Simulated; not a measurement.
Ru on the 1x1 (0001) surface of hcp Ti, one in a 2x2 cell, started at the site 'hollow Ti-Ti-Ti over Ti at depth 2.2 Å'

Level of theory: PBE (plane waves to 420 eV, PAW).

Set-up: 17 atoms, 6.8 Å thick at the start under the adsorbate (thin: gaps and levels are the slab's own); mesh 6x6x1; 0.1 eV smearing; dipole correction on; 8 atoms held, the rest relaxed; held to the start's symmetry, so lower structures may exist; spin-polarised, no spin-orbit, no U, no dispersion correction. At the end it is bonded to 3 Ti. In PBE this state lies 0.14 eV over the lowest of the starts that converged ('hollow Ti-Ti-Ti').

- adsorption energy against an atom of hcp Ru: -0.11 eV
- work function of the top face: 4.22 eV
- change of the work function: -0.18 eV
- change of the step from the bottom to the top vacuum level, against the clean slab: -0.14 eV
- energy released by relaxation: 3.29 eV (depends on the start, where Ru stood 0.93 Å above its final place)
- height of the binding atom over the mean of the host atoms within 0.3 Å of the top one: 3.097 bohr
- magnetic moment of the cell: 1.19 μB (mostly at the held bottom Ti layer, about 0.2 μB on each atom there; Ru has almost none)
- nearest host atoms of the binding atom: Ti at 2.37 Å, Ti at 2.37 Å, Ti at 2.37 Å
- largest move of a host atom: 0.25 Å
- cost: around 40 core-minutes (rough)

A negative adsorption energy means that the adsorbate is more stable on the surface than in its reference.
